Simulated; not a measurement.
**MgSe, response to strain**

Consider MgSe in the rock salt structure (space group Fm-3m, No. 225; a = 5.472 Å).

Strains are applied to the cell and any free atomic positions relax.

Level of theory: Kohn–Sham DFT with the r2SCAN functional, run with PAW and 500 eV plane waves, no SOC.

```csv
isotropic strain (%),pressure (GPa)
-5.01,14.0
0,0.0
1.8,?
1.87,-3.3
2.47,-4.2
5.07,-7.3
```

**Question.** Fit P = P₀ − Bδ + Cδ² with δ = (1 + ε)³ − 1 to the rows shown and predict the withheld row.

**Answer.** Least squares on the printed values gives P₀ = 0.2 GPa, B = 72.7 GPa, C = 164 GPa (largest residual 0.2 GPa); this predicts -3.3 GPa, and the run gives -3.2 GPa, in agreement.

Stability against distortions was not tested.
